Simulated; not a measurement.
The reference is Lu in the hcp (Mg type) structure (space group P6_3/mmc, No. 194; relaxed with 0.1 eV smearing).

```yaml
crystal:
  lattice:
    - [3.44317, 0.00000, 0.00000]
    - [-1.72159, 2.98188, 0.00000]
    - [0.00000, 0.00000, 5.36685]
  atoms:
    - { symbol: Lu, position: [0.66667, 0.33333, 0.75000] }
    - { symbol: Lu, position: [0.33333, 0.66667, 0.25000] }
```

Cartesian axes are those of the cell as printed.

All numbers come from PBEsol/PAW, scalar-relativistic without spin-orbit coupling.

One thing is altered: an isotropic linear strain of −2.50 %; the atoms relax in the strained cell.

### Question
Predict the stress tensor and what it implies for the stiffness.

### Answer
Stress of the strained cell less that of the base (GPa, compression positive):
```
    4.3     0.0     0.0
    0.0     4.3     0.0
    0.0     0.0     4.2
```

Then B = −ΔP/(ΔV/V₀) with ΔV/V₀ = -0.0731 gives secant stiffness values (nonlinear terms included at this strain): B (at held cell shape, above the free-shape value) ≈ 58 GPa.

As a check, the harmonic strain energy −½ V₀ Δσ:ε is 27 meV/atom; the computed energy rise is 25 meV/atom.

No phonon test of stability was made.
